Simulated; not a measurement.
Band structure of CsI (P1, 2 atoms in the cell).

```yaml
crystal:
  lattice:
    - [4.66521, 0.00000, 0.00000]
    - [0.00000, 4.66521, 0.00000]
    - [0.00000, 0.00000, 4.66521]
  atoms:
    - { symbol: Cs, position: [0.99723, 0.00291, 0.00239] }
    - { symbol: I, position: [0.50277, 0.49710, 0.49761] }
```

Level of theory: PBE, PAW files (plane waves).

Settings: kpoints.mp_grid.grid = 5 5 5; hamiltonian.xc = pbe; hamiltonian.pseudopotentials = {kind: paw} (the program's default PAW files); scf.occupations.method = fixed; kpoints.band_path.npoints = 8.

The starting cell comes from a database of computed structures (which also holds hypothetical and non-ambient phases and stackings), without a prior relaxation at this level. Its atoms were displaced at random from the sites of space group no. 221. Spin-orbit coupling is off.

Predict the gap along the standard path and the places of the band edges.

The gap along the path is 3.69 eV, from M to Γ; the smallest direct gap on it is 3.78 eV.

Levels in eV from the top of the valence band on the path, bands 10 to 16:
| point | 10 | 11 | 12 | 13 | 14 | 15 | 16 |
|---|---|---|---|---|---|---|---|
| Γ | -7.17 | -0.09 | -0.09 | -0.09 | 3.69 | 4.28 | 4.28 |
| X | -7.12 | -1.40 | -0.20 | -0.20 | 5.22 | 6.23 | 6.45 |
| M | -7.09 | -0.81 | -0.81 | 0.00 | 4.26 | 4.90 | 6.09 |
| R | -7.38 | -1.15 | -1.15 | -1.15 | 6.98 | 6.98 | 6.98 |

Keys are those of the program.
